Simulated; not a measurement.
Given:

End structure of C on the 1x1 (001) (indexed on the two-atom tetragonal cell) surface of TiAl (cut with top plane Al), one in a 2x2 cell, started at the site 'hollow Al-Al-Al-Al over Ti at depth 1.9 Å':

```xyz
21
Lattice="5.6510 0.0000 0.0000 0.0000 5.6510 0.0000 0.0000 0.0000 27.5000" Properties=species:S:1:pos:R:3 pbc="T T T"
Al     0.0000     0.0000     9.7846
Al     0.0000     2.8255     9.7846
Al     2.8255     0.0000     9.7846
Al     2.8255     2.8255     9.7846
Ti     1.4127     1.4127    11.6905
Ti     1.4127     4.2382    11.6905
Ti     4.2382     1.4127    11.6905
Ti     4.2382     4.2382    11.6905
Al    -0.0165    -0.0165    13.7580
Al    -0.0165     2.8420    13.7580
Al     2.8420    -0.0165    13.7580
Al     2.8420     2.8420    13.7580
Ti     1.4127     1.4127    15.7956
Ti     1.4127     4.2382    15.7563
Ti     4.2382     1.4127    15.7563
Ti     4.2382     4.2382    15.9956
Al     0.0402     0.0402    17.7951
Al     0.0402     2.7853    17.7951
Al     2.7853     0.0402    17.7951
Al     2.7853     2.7853    17.7951
C      1.4127     1.4127    18.3052
```

Set-up: 21 atoms, 7.9 Å thick at the start under the adsorbate (thin: gaps and levels are the slab's own); mesh 5x5x1; 0.1 eV smearing; dipole correction on; 8 atoms held, the rest relaxed; symmetry of the start imposed; no spin, no spin-orbit, no U, no dispersion correction. At the end it is bonded to 4 Al + Ti. In PBE it is, or lies within 0.03 eV of, the lowest of the starts that converged.

A negative adsorption energy means that the adsorbate is more stable on the surface than in its reference.

Q: What is the computed change of the work function (PBE)?

A: -0.048 eV

Q: Estimate the work function of the top face that PBE returns for this input.

A: 4.09 eV

Q: Predict the change of the step from the bottom to the top vacuum level, against the clean slab from PBE.

A: -0.026 eV

Q: Estimate the adsorption energy against an atom of graphite that PBE returns for this input.

A: 448 meV
